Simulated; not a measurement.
**ZnGeAs2: response to strain**

Start from ZnGeAs2 in the chalcopyrite structure (space group I-42d, No. 122).

```
CELL_PARAMETERS angstrom
     -2.82745     2.82745     5.59366
      2.82745    -2.82745     5.59366
      2.82745     2.82745    -5.59366
ATOMIC_POSITIONS crystal
  As 0.37500 0.37369 0.49869
  As 0.62631 0.12500 0.00131
  As 0.87500 0.87631 0.50131
  As 0.12369 0.62500 0.99869
  Ge 0.50000 0.50000 0.00000
  Ge 0.25000 0.75000 0.50000
  Zn 0.00000 0.00000 0.00000
  Zn 0.75000 0.25000 0.50000
```

Cartesian axes are those of the cell as printed.

Strains are applied to the cell and any free atomic positions relax.

Level of theory: PBEsol, PAW, 420 eV (spin-orbit coupling left out).

Notes on the quantities. pressure: mean of the normal stresses, compression positive; energy relative to the base: free energy F.

```
variant                         volume per atom   pressure  band gap  energy relative to the base
------------------------------  ---------------  ---------  --------  ---------------------------
base                                   22.36 Å³   0.1 kbar   0.16 eV                   0 meV/atom
uniaxial strain ε_xx = +0.75 %         22.53 Å³  -4.9 kbar   0.10 eV                +0.4 meV/atom
uniaxial strain ε_xx = +1.50 %         22.69 Å³   -1.0 GPa      zero                +1.6 meV/atom
uniaxial strain ε_xx = +2.25 %         22.86 Å³   -1.4 GPa      zero                +3.6 meV/atom
```

Whether these cells are dynamically stable was not tested. The final runs are not spin-polarised. Gaps under 0.05 eV, about the width of the smearing, are given as zero. The zero or small gap of ZnGeAs2 can change with the level of theory.
